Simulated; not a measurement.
**ZnS, thickness series**

Start from ZnS in the zinc blende structure (space group F-43m, No. 216; a = 5.3891 Å). Axes: x, y, z lie along the cube axes.

Free-standing slabs (2 atom(s) a layer) normal to [110] with 15 Å of vacuum; in-plane cell held at bulk, atoms relaxed. The single layer consists of separate zigzag chains, in which each atom has only two neighbours.

Calculations: r2SCAN/PAW, spin-orbit coupling left out.

Candidates:
(a) 1 layer
(b) 4 layers
(c) 7 layers

Before the change:

```
Quantity   Result
--------  -------
Band gap  2.70 eV
```

### Question
Order them by band gap, lowest first.

### Answer
(a) 1 layer (2.86 eV), (c) 7 layers (2.88 eV), (b) 4 layers (3.01 eV). The first two are nearly tied.

No phonon test of stability was made.
